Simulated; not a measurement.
Antifluorite Na2O was calculated with PBE0 (plane waves, PAW).

Numerical settings: plane-wave cutoff 460 eV, 8×8×8 k mesh, Fermi–Dirac smearing 0.01 eV, scalar-relativistic PAW data made under PBE.

The volume scan:

```
V (Å³/atom)  E − E_lowest (meV/atom)  P (GPa)
-----------  -----------------------  -------
13.212                          6.40     3.03
13.560                          1.59     1.44
13.908                          0.00     0.05
14.105                          0.38    -0.66
14.603                          4.96    -2.24
```

**Question.** Estimate the bulk modulus from the pressures at 13.560 and 14.105 Å³/atom, and compare it with a fit to all energies.

**Answer.** B = −V dP/dV. Between V = 13.560 and 14.105 Å³/atom, dP/dV = (-0.66 − (1.44))/(14.105 − 13.560) = -3.85 GPa per Å³/atom; at the midpoint 13.832 Å³/atom this gives B ≈ 53.3 GPa. The third-order Birch–Murnaghan fit gives V0 = 13.922 Å³/atom, B0 = 51.8 GPa, B′ = 4.2, which lies 3 % below that estimate.

Measured, for comparison: equilibrium volume per atom 14.25 Å³/atom (room temperature, no zero-point or thermal correction; as tabulated in Shukla et al. (1998), arXiv:cond-mat/9803380). Computed less measured: equilibrium volume per atom -2.3 %.

Static lattice: no zero-point or thermal effects.
